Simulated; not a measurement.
Start of a relaxation of fcc Rh (1 1 1) on tetragonal PbTiO3 (1 1 0) (film strained to the substrate, started from cuts of the bulks and a machine-learned relaxation; slabs Pb4Ti4O14 and Rh20, which can lie off the formulas), prepared with a machine-learned potential:

```xyz
42
Lattice="5.4291 0.0000 0.0508 0.0000 4.7810 -0.0010 0.6751 0.7919 23.5460" Properties=species:S:1:pos:R:3 pbc="T T T"
Pb     1.2697     4.3327     2.0664
Ti     3.9844     2.3407     2.4533
O      3.9767     0.6049     2.5684
O      5.3479     2.7424     1.1378
O      2.6714     2.7704     1.1077
Pb     3.9454     4.5939     4.9902
Ti     1.2277     2.4746     5.0870
O      1.2323     0.7327     5.0588
O      2.6050     3.0125     3.7290
O      5.3379     3.0238     3.7407
Pb     1.1949     4.5959     7.8587
Ti     3.9066     2.4751     7.7668
O      3.9334     0.7334     7.7922
O      5.2790     2.9794     6.4443
O      2.5621     2.9750     6.4428
Pb     3.8130     4.3391    10.7695
Ti     1.0805     2.3395    10.3999
O      1.1651     0.6038    10.2866
O      2.5628     2.9872     9.1753
O      5.2566     3.0474     9.1283
O      4.9975     2.5712    11.6966
O      2.2310     2.9663    11.7961
Rh     0.7731     4.9337    13.8609
Rh     3.5088     4.9511    13.8895
Rh     4.9096     2.5149    13.6932
Rh     2.1607     2.5142    13.7242
Rh     0.7528     3.3352    15.9287
Rh     3.4817     3.3303    15.9404
Rh     4.8301     0.9815    16.0331
Rh     2.1093     0.9948    15.9900
Rh     0.7209     1.7671    18.2078
Rh     3.4314     1.7707    18.2273
Rh     4.7860     4.1359    18.1778
Rh     2.0756     4.1406    18.1411
Rh     0.6723     4.9493    20.3517
Rh     3.3918     4.9549    20.3770
Rh     4.7548     2.5974    20.4577
Rh     2.0405     2.6135    20.4266
Rh     0.6201     3.3614    22.6503
Rh     3.3674     3.3651    22.6725
Rh     4.7123     0.9799    22.5242
Rh     1.9962     0.9958    22.4792
```

Method: PBE (plane waves to 420 eV, PAW). No spin–orbit coupling; the runs are not spin-polarised. Its k-point mesh 5×6×1, Fermi–Dirac width 0.05 eV.

Held fixed: cell quantities a, b, gamma; free forces relaxed under 0.04 eV/Å.

### Question
What does it relax into, and how much energy is released?

### Answer
The energy falls by 0.598 eV, and the end has space group P1.

```xyz
42
Lattice="5.4284 -0.0001 0.1029 -0.0002 4.7809 0.0125 0.9029 0.8580 23.3222" Properties=species:S:1:pos:R:3 pbc="T T T"
Pb     1.2727     4.3326     2.1800
Ti     3.9824     2.2463     2.4393
O      3.9852     0.5033     2.5231
O      5.3330     2.7163     1.1003
O      2.6792     2.7075     1.0532
Pb     3.9333     4.4386     5.0308
Ti     1.2179     2.2890     5.0262
O      1.2198     0.5520     4.9335
O      2.5860     2.8732     3.6823
O      5.3347     2.8752     3.7311
Pb     1.1654     4.4329     7.7574
Ti     3.8801     2.2841     7.7528
O      3.8786     0.5470     7.8399
O      5.2628     2.7661     6.4413
O      2.5483     2.7692     6.3916
Pb     3.8223     4.3187    10.6059
Ti     1.1130     2.2313    10.3376
O      1.1177     0.4889    10.2468
O      2.5135     2.8637     9.1020
O      5.1933     2.8655     9.1508
O      5.1830     2.6870    11.7784
O      2.4112     2.6925    11.7287
Rh     1.0421     5.1360    13.6802
Rh     3.7568     5.1419    13.7460
Rh     5.1223     2.7501    13.7026
Rh     2.3937     2.7479    13.6543
Rh     1.0021     3.5613    15.7895
Rh     3.7164     3.5628    15.8604
Rh     5.0763     1.1813    15.8872
Rh     2.3556     1.1782    15.8409
Rh     0.9565     1.9813    17.9858
Rh     3.6765     1.9789    18.0321
Rh     5.0300     4.3623    18.1156
Rh     2.3155     4.3691    18.0597
Rh     0.9143     5.1512    20.2056
Rh     3.6343     5.1528    20.2584
Rh     4.9892     2.7668    20.2987
Rh     2.2733     2.7807    20.2436
Rh     0.8768     3.5838    22.3953
Rh     3.5879     3.5849    22.4482
Rh     4.9475     1.1925    22.4149
Rh     2.2344     1.1997    22.3467
```
